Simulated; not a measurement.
A bare Au wire along [100], 25 atoms a period, relaxed period 2.808 Å, atoms relaxed at each strain.

```json
[
 {"strain": "-0.015", "energy (meV a period)": "+55.5", "axial force (nN)": "-4.62"},
 {"strain": "+0.015", "energy (meV a period)": "+44.1", "axial force (nN)": "+3.26"}
]
```

Computed with PBE (plane waves to 420 eV, PAW). Mesh 1×1×16. No spin polarisation. Periodic along z alone, in a cell 19.5 Å wide. An idealised model, cut from the fcc lattice along [100]. On relaxing, its period shrank far below the cube edge of fcc gold and its cross-section widened, so the wire strained here is no longer fcc but body-centred tetragonal, and its stiffness isn't that of an fcc [100] wire. Symmetry and one short period hold its shape; lower forms weren't sought. Values not marked SOC lack spin–orbit coupling. Buckling under compression is shut out by symmetry and the short period. Energies are free energies at a Fermi–Dirac width of 0.05 eV, from the unstrained cell.

Largest distance between nuclei across the axis 13.6 Å.

**Question.** Work out the axial stiffness dF/dε in two ways, and what it means for a modulus.

**Answer.** From the forces: (+3.26 − (-4.62))/0.030 = 263 nN. From the energies: (E₊ + E₋)/(ε² c) = 0.0996 eV/(0.015² × 2.808 Å) = 157.6 eV/Å = 253 nN. The two agree to within 4 %. A modulus needs an area, which is a convention at this size: a disc as wide as the nuclei (13.6 Å) gives 181 GPa, one 2.5 Å wider 129 GPa.
